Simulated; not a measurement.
A structure of (CdSe)8/(HgS)7 zinc blende (111) superlattice on HgS (CdSe and HgS held in this type, which need not be the stable form) off equilibrium:

```yaml
crystal:
  lattice:
    - [4.23682, 0.00000, 0.00000]
    - [-2.11841, 3.66919, 0.00000]
    - [0.00000, 0.00000, 53.45250]
  atoms:
    - { symbol: Cd, position: [0.00000, 0.00000, 0.00000] }
    - { symbol: Se, position: [0.00000, 0.00000, 0.05128] }
    - { symbol: Cd, position: [0.33333, 0.66667, 0.06838] }
    - { symbol: Se, position: [0.33333, 0.66667, 0.11966] }
    - { symbol: Cd, position: [0.66667, 0.33333, 0.13675] }
    - { symbol: Se, position: [0.66667, 0.33333, 0.18803] }
    - { symbol: Cd, position: [0.00000, 0.00000, 0.20513] }
    - { symbol: Se, position: [0.00000, 0.00000, 0.25641] }
    - { symbol: Cd, position: [0.33333, 0.66667, 0.27350] }
    - { symbol: Se, position: [0.33333, 0.66667, 0.32478] }
    - { symbol: Cd, position: [0.66667, 0.33333, 0.34188] }
    - { symbol: Se, position: [0.66667, 0.33333, 0.39316] }
    - { symbol: Cd, position: [0.00000, 0.00000, 0.41025] }
    - { symbol: Se, position: [0.00000, 0.00000, 0.46153] }
    - { symbol: Cd, position: [0.33333, 0.66667, 0.47863] }
    - { symbol: Se, position: [0.33333, 0.66667, 0.52991] }
    - { symbol: Hg, position: [0.66667, 0.33333, 0.54654] }
    - { symbol: S, position: [0.66667, 0.33333, 0.59508] }
    - { symbol: Hg, position: [0.00000, 0.00000, 0.61126] }
    - { symbol: S, position: [0.00000, 0.00000, 0.65979] }
    - { symbol: Hg, position: [0.33333, 0.66667, 0.67597] }
    - { symbol: S, position: [0.33333, 0.66667, 0.72451] }
    - { symbol: Hg, position: [0.66667, 0.33333, 0.74069] }
    - { symbol: S, position: [0.66667, 0.33333, 0.78922] }
    - { symbol: Hg, position: [0.00000, 0.00000, 0.80540] }
    - { symbol: S, position: [0.00000, 0.00000, 0.85394] }
    - { symbol: Hg, position: [0.33333, 0.66667, 0.87011] }
    - { symbol: S, position: [0.33333, 0.66667, 0.91865] }
    - { symbol: Hg, position: [0.66667, 0.33333, 0.93483] }
    - { symbol: S, position: [0.66667, 0.33333, 0.98336] }
```

All values below come from PBE (plane waves to 420 eV, PAW). No spin–orbit coupling. Its k-point mesh 9×9×1, Fermi–Dirac width 0.01 eV.

### Question
What forces act on the atoms (eV/Å, in the order given), and what is the pressure?

### Answer
```json
[
 {"atom": "Cd1", "Fx": "0.000", "Fy": "0.000", "Fz": "-0.096"},
 {"atom": "Se2", "Fx": "0.000", "Fy": "0.000", "Fz": "-0.414"},
 {"atom": "Cd3", "Fx": "0.000", "Fy": "0.000", "Fz": "0.380"},
 {"atom": "Se4", "Fx": "0.000", "Fy": "0.000", "Fz": "-0.385"},
 {"atom": "Cd5", "Fx": "0.000", "Fy": "0.000", "Fz": "0.383"},
 {"atom": "Se6", "Fx": "0.000", "Fy": "0.000", "Fz": "-0.382"},
 {"atom": "Cd7", "Fx": "0.000", "Fy": "0.000", "Fz": "0.381"},
 {"atom": "Se8", "Fx": "0.000", "Fy": "0.000", "Fz": "-0.380"},
 {"atom": "Cd9", "Fx": "0.000", "Fy": "0.000", "Fz": "0.379"},
 {"atom": "Se10", "Fx": "0.000", "Fy": "0.000", "Fz": "-0.378"},
 {"atom": "Cd11", "Fx": "0.000", "Fy": "0.000", "Fz": "0.376"},
 {"atom": "Se12", "Fx": "0.000", "Fy": "0.000", "Fz": "-0.376"},
 {"atom": "Cd13", "Fx": "0.000", "Fy": "0.000", "Fz": "0.372"},
 {"atom": "Se14", "Fx": "0.000", "Fy": "0.000", "Fz": "-0.372"},
 {"atom": "Cd15", "Fx": "0.000", "Fy": "0.000", "Fz": "0.360"},
 {"atom": "Se16", "Fx": "0.000", "Fy": "0.000", "Fz": "-0.608"},
 {"atom": "Hg17", "Fx": "0.000", "Fy": "0.000", "Fz": "0.378"},
 {"atom": "S18", "Fx": "0.000", "Fy": "0.000", "Fz": "0.096"},
 {"atom": "Hg19", "Fx": "0.000", "Fy": "0.000", "Fz": "-0.035"},
 {"atom": "S20", "Fx": "0.000", "Fy": "0.000", "Fz": "0.046"},
 {"atom": "Hg21", "Fx": "0.000", "Fy": "0.000", "Fz": "-0.046"},
 {"atom": "S22", "Fx": "0.000", "Fy": "0.000", "Fz": "0.048"},
 {"atom": "Hg23", "Fx": "0.000", "Fy": "0.000", "Fz": "-0.052"},
 {"atom": "S24", "Fx": "0.000", "Fy": "0.000", "Fz": "0.055"},
 {"atom": "Hg25", "Fx": "0.000", "Fy": "0.000", "Fz": "-0.060"},
 {"atom": "S26", "Fx": "0.000", "Fy": "0.000", "Fz": "0.064"},
 {"atom": "Hg27", "Fx": "0.000", "Fy": "0.000", "Fz": "-0.073"},
 {"atom": "S28", "Fx": "0.000", "Fy": "0.000", "Fz": "0.072"},
 {"atom": "Hg29", "Fx": "0.000", "Fy": "0.000", "Fz": "-0.085"},
 {"atom": "S30", "Fx": "0.000", "Fy": "0.000", "Fz": "0.351"}
]
```

Pressure: 1.41 GPa.
